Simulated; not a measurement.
Consider the following.

```xyz
2
Lattice="0.0045 2.1836 2.1748 2.1836 0.0045 2.1748 2.1881 2.1881 0.0000" Properties=species:S:1:pos:R:3 pbc="T T T"
Si     1.0941     1.0941     1.0865
C      0.0000     0.0000     0.0009
```

Calculation: PBEsol with spin-orbit coupling, rigid bands (plane waves, PAW). Condition of this run: uniaxial stress along [110] of -2 GPa (compression positive) (the target of the relaxation). How the cell was made: cell and atoms relaxed with PBEsol, then loaded as said.

Q: Predict the electron conductivity mass (n e² τ/σ) at 300 K, by direction if it differs.

A: 0.26 (x), 0.26 (y), 0.42 (z) mₑ.

Q: Predict the hole conductivity mass (n e² τ/σ) at 300 K, by direction if it differs.

A: 0.69 mₑ from the diagonal element along each of x, y and z. These axes hide an in-plane anisotropy: the tensor has a sizeable xy element, and holes are heavier along the stress axis [110] and lighter along [1-10].

Q: And the band gap?

A: 1.20 eV at this level; semilocal functionals usually fall short of the measured gap.

Rigid bands, one relaxation time for all states, no polarons.
